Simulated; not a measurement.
GaAs under load (space group F-43m), the program with PBEsol with spin-orbit coupling, rigid bands. Condition of this run: hydrostatic pressure 10 GPa (the target of the relaxation). Band gap 1.00 eV, N_c = 4.25e19 cm⁻³ and N_v = 1.06e19 cm⁻³ at 300 K, conductivity masses of 0.332 mₑ (electrons) and 0.349 mₑ (holes). Take k_BT = 0.02585 eV.

Question: A film of it is 3 nm thick. Estimate the confinement energies in an infinite well.

Answer: ħ²π²/(2m t²) = 0.376 eV·nm²/(m/mₑ × t²) gives 126 meV for electrons and 120 meV for holes, so the gap would widen to about 1.25 eV. Finite barriers and nonparabolic bands lower this, and with several valleys or bands the heaviest mass along the normal sets the lowest level, not this average.

Question: What thermal injection velocity √(2k_BT/πm) limits a ballistic channel?

Answer: 9.34e6 cm/s for electrons and 9.11e6 cm/s for holes, a ratio of √(m_h/m_e) = 1.03, for dilute carriers.

Question: Find the intrinsic carrier density and the intrinsic Fermi level.

Answer: n_i = √(N_c N_v) exp(−E_g/2k_BT) = 2.12e19 × exp(−19.34) = 8.5e10 cm⁻³. The level lies (k_BT/2) ln(N_v/N_c) = -18 meV from mid-gap (positive towards the conduction band). Each 0.1 eV added to the gap lowers n_i by a factor of 6.9.

Rigid bands with the computed gap; masses take one relaxation time for all states.
